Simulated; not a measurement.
**Zn: transverse stress against strain**

Zn (hcp, P6_3/mmc, 15.202 Å³/atom at rest, c along z) under a strain ε along a direction in the basal plane (axis x), the other axes held. PBE in a plane-wave DFT program (PAW, default set), 420 eV, 25×25×11 Γ-centred mesh, Fermi-Dirac smearing 0.10 eV; ions were free to relax within the symmetry of each cell, but stayed at their ideal hcp sites in the rows from -1.50 to 1.50 % and shifted slightly at 3.00 %. Stress is positive for a compressed cell.

Here s stands for strain and y for stress zz.

```
strain (%)  stress zz (GPa)
----------  ---------------
-1.50                  0.77
-1.00                  0.50
-0.50                  0.24
0.00                   0.00
0.50                  -0.22
1.00                  -0.43
1.50                  -0.63
3.00                      ?
```

### Question
Fit y against s with a straight line, and predict the withheld value at s = 3.00.

### Answer
Means: s 0, y 0.033. About the means, the sum of products is -3.2600 and the sum of squares of s is 7.0000; the slope is their ratio. Least squares gives y = 0.033 - 0.4657·s. Residuals (row less fit): 0.038, 0.001, -0.026, -0.033, -0.020, 0.003, 0.036; standard error 0.031 (degrees of freedom: 5). The slope gives the elastic constant C13 = 47 ± 1.2 GPa. At the withheld row, y = 0.033 - 0.4657 × 3.0 = -1.364 GPa. The calculation gives -1.22 GPa, 0.144 GPa above the prediction (7.2 % of the range of y with this row included). The row lies outside the fitted rows, so this is an extrapolation. From the scatter of the fitted rows alone, a prediction at this place has a standard error of 0.049 GPa, so the miss is 2.9 times that.

One order more, fitted to all 13 runs of the series, follows each within 0.02, so the series is a smooth curve. The residuals are positive at both ends of the fitted rows and negative in the middle: the stress curves upwards, which a straight line leaves out. In a metal these values are sensitive to mesh and smearing; energies are taken to zero smearing, stresses follow the free energy. Rows are the converged runs of the series near zero and its far end; series whose fitted rows scatter by over a few per cent of the range, as at a crossing or softening among them, aren't shown in this form. Most that stay on the fit to the last digits aren't either.
